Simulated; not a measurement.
## Unnamed-code run on Cs₂O₂ (Imm2, 4 atoms in the cell): self-consistent single point

Computed with PBEsol, default PAW files made with PBE (plane waves; the unnamed code).

Input as run:

Unnamed-code input:
```yaml
# Cs2O2
crystal:
  lattice:
    - [-2.15602100, 3.20259200, 3.75993600]
    - [2.15602100, -3.20259200, 3.75993600]
    - [2.15602100, 3.20259200, -3.75993600]
  atoms:
    - { symbol: Cs, position: [0.26020900, 0.26020900, 0.00000000] }
    - { symbol: Cs, position: [0.74644000, 0.74644000, 0.00000000] }
    - { symbol: O, position: [0.61720000, 0.00000000, 0.61720000] }
    - { symbol: O, position: [0.38280000, 0.00000000, 0.38280000] }
basis:
  ecutwfc: 30.9 Ry
kpoints:
  mp_grid:
    grid: [6, 6, 6]
hamiltonian:
  xc: pbesol
  pseudopotentials:
    kind: paw
scf:
  occupations:
    method: fixed
output:
  forces: true
  eigenvalues: true
  stress: true
```

Output (repeated stretches shortened):

```
WARN dft: RAYON_NUM_THREADS=1 ignored (pool sized by the plan → 1); use --threads N
Pseudopotentials: kind: paw
Pseudopotential: Cs, paw, valence charge 9
Pseudopotential: O, paw, valence charge 6
Crystal: 4 atoms, lattice volume = 103.847 Å³
Basis set: ecut = 420.4159175005146 eV, 2017 PW (Γ), exchange–correlation on 80×80×80 points (8 copies of the dense FFT grid, shifted against one another)
Bands: 19, of which v1, the nominal top of the filled ones, is band 15 counted from 1 (14 counted from 0)
Symmetry: 4 space group operations
Space group: Imm2 (ITA 44), of the structure as read, at distance tolerance 4.7e-5 Å
k-points: 46 of 216 (time reversal used)
PAW frozen core: Cs, regenerated for the run's functional, and the local potential with it
PAW frozen core: O, regenerated for the run's functional, and the local potential with it
Initial density: superposition of atomic densities (neutral atoms: chi_scale 0, normalization atom), corrected by the library's trained network
Initial wavefunctions: pseudopotential atomic-orbital guess
Eigensolver: davidson
Functional: x = pbesol(κ = 0.804, μ = 0.12345679012345678), c = pbesol(β = 0.046)
SCF iter   1: F=—  HF=-12292.579377 eV  |F-HF|=—  |Δ(HF+E_count)|=         —  Δρ=1.22e-2  dr2=1.52e-1  ethr=1.77e-3  ⟨swp⟩=4.4  Hψ=4117  notcnv=0  defer=80
all-band conjugate gradients solve this SCF's bands
preconditioner: auto → none
SCF iter   2: F=—  HF=-12292.572977 eV  |F-HF|=—  |Δ(HF+E_count)|=   6.40e-3  Δρ=1.04e-2  dr2=1.13e-1  ethr=5.08e-4  ⟨swp⟩=2.7  Hψ=1976  notcnv=0  defer=85
SCF iter   3: F=—  HF=-12292.545242 eV  |F-HF|=—  |Δ(HF+E_count)|=   2.77e-2  Δρ=1.09e-3  dr2=7.58e-4  ethr=3.78e-4  ⟨swp⟩=2.1  Hψ=1230  notcnv=0  defer=85
SCF iter   4: F=—  HF=-12292.545731 eV  |F-HF|=—  |Δ(HF+E_count)|=   4.89e-4  Δρ=2.82e-4  dr2=4.25e-5  ethr=2.53e-6  ⟨swp⟩=2.0  Hψ=1998  notcnv=0  defer=92
SCF iter   5: F=—  HF=-12292.545783 eV  |F-HF|=—  |Δ(HF+E_count)|=   5.19e-5  Δρ=5.65e-5  dr2=1.51e-6  ethr=1.42e-7  ⟨swp⟩=2.0  Hψ=1409  notcnv=0  defer=44
SCF iter   6: F=-12292.545786 eV  HF=-12292.545786 eV  |F-HF|=9.12e-8  |Δ(HF+E_count)|=   3.10e-6  Δρ=1.08e-5  dr2=5.64e-8  ethr=3.33e-10  ⟨swp⟩=7.9  Hψ=5188  notcnv=0
SCF 1 converged in 6 iterations: F = -12292.545786 eV  dr2 = 5.64e-8
SCF converged after 6 iterations
Free energy (F): -12292.545786 eV
Harris-Foulkes:  -12292.545786 eV  (|F-HF|=9.12e-8)
Internal energy: -12292.545786 eV  (E = F + TS)
E sigma→0 (E₀):  -12292.545786 eV
Fermi energy:    6.735938 eV
--- Per-component energies (eV) ---
  E_band       = -86.019863
  E_kinetic    = 632.994079
  E_local      = -1420.681822  (includes V_loc(G=0)·N_el)
  E_nonlocal   = 159.268012
  E_hartree    = 548.248520
  E_xc         = -492.866862
  E_vxc        = -441.642947  (∫ρ·V_xc dr)
  E_paw        = -10269.779549  (= ΣΔE_a)
  E_vpaw       = -112.460049  (= ΣTr[D̂ρ^β])
  E_aug_tail   = 0.004698  (compensation charges beyond the density's cutoff)
  E_ewald      = -1450.091758
  E_core_change = 0.358896  (= ΣΔE_core)
  E_smearing   = -0.000000  (= −TS)
  E_closure    = 0.000000  (closes the sum)
  Σ components = -12292.545786   (vs F -12292.545786, Δ=0.00e0)
--- Forces (eV/Å), atoms counted from 1 ---
  atom   1  Cs     0.00000000     0.00000000    -0.02492536
  atom   2  Cs    -0.00000000    -0.00000000    -0.04374275
  atom   3  O     -0.00000000    -0.33585267     0.03432950
  atom   4  O      0.00000000     0.33585267     0.03432950
  max |Σ_I F_I| component: 9.12e-6 eV/Å
--- Stress (GPa, compression-positive) ---
       -0.620042      -0.000000      -0.000000
       -0.000000      -1.261082       0.000000
       -0.000000       0.000000      -0.719998
  P = ⅓ Tr σ = -0.8670 GPa (-8.670 kbar)
  The stress holds the Pulay correction. Without it, at fixed plane waves, as pw.x and ABINIT print it: P = -1.1297 GPa
--- Band table (eV; the first three rows and the last of 46) ---
  k-point 0: bands = ["-15.4777", "-14.7789", "-13.4144", "-7.6229", "-2.6727", "-2.4532", "-1.7719", "-1.5944", "-1.4495", "-1.1427", "1.3589", "2.8337", "2.8679", "5.9859", "6.7359", "8.5859", "8.8766", "9.5896", "10.9299"]
  k-point 1: bands = ["-15.3904", "-14.8020", "-13.4832", "-7.6210", "-2.5846", "-2.5298", "-1.9068", "-1.7327", "-1.3353", "-1.3300", "1.3863", "2.8792", "3.0429", "6.0000", "6.5844", "8.7945", "9.6046", "10.0135", "11.3091"]
  k-point 2: bands = ["-15.1893", "-14.8466", "-13.6479", "-7.6178", "-2.7742", "-2.6558", "-2.3211", "-1.5717", "-1.3972", "-1.1450", "1.4398", "3.0557", "3.2643", "6.0159", "6.1862", "9.2432", "9.9692", "10.3819", "11.2450"]
  k-point 45: bands = ["-15.0869", "-15.0490", "-13.6059", "-7.7637", "-2.7150", "-2.4669", "-2.2577", "-1.1898", "-1.0193", "-0.9556", "1.5180", "2.6730", "3.1655", "6.0902", "6.2601", "8.7887", "10.3750", "10.4290", "10.6188"]
```

The run converged in 6 iterations.

The starting cell comes from a database of computed structures (which also holds hypothetical and non-ambient phases and stackings), without a prior relaxation at this level. Its lattice was rescaled by up to half a per cent. One atom was moved a little off its site on purpose. The unnamed code's pressure includes its estimate of the finite-basis (Pulay) stress.
